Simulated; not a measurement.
For RuSi (Pm-3m, No. 221, 2 atoms in the cell; start mp-381; a measured phase of this formula has another space group), LDA (PAW) gives:

| Quantity | Value |
|---|---|
| lattice constant a | 2.894 Å |
| bulk modulus B0 | 289 GPa |
| cohesive energy | 7.75 eV/atom |

What does r²SCAN (plane waves, PAW) give for the same quantities?


- lattice constant a: 2.915 Å (increases by 0.7 %)
- bulk modulus: 279 GPa (drops by 3.5 %)
- cohesive energy: 6.13 eV/atom (decreases by 1.62 eV/atom)

Changes are worked out from the printed values.

Unless a cell is named, each level is at its own relaxed cell (LDA 12.12, r²SCAN 12.38 Å³/atom).

Caveats: the bulk modulus is −V dP/dV from two relaxed cells at ±2 % in volume (LDA, r²SCAN); the relaxation could not lower the start's symmetry, so the cell can be a saddle point above a distorted one (LDA, r²SCAN). The program's density-functional and Hartree–Fock values are scalar-relativistic unless marked +SOC, with PAW data made under PBE.

A start named mp-… is a Materials Project structure, which need not be a measured phase.
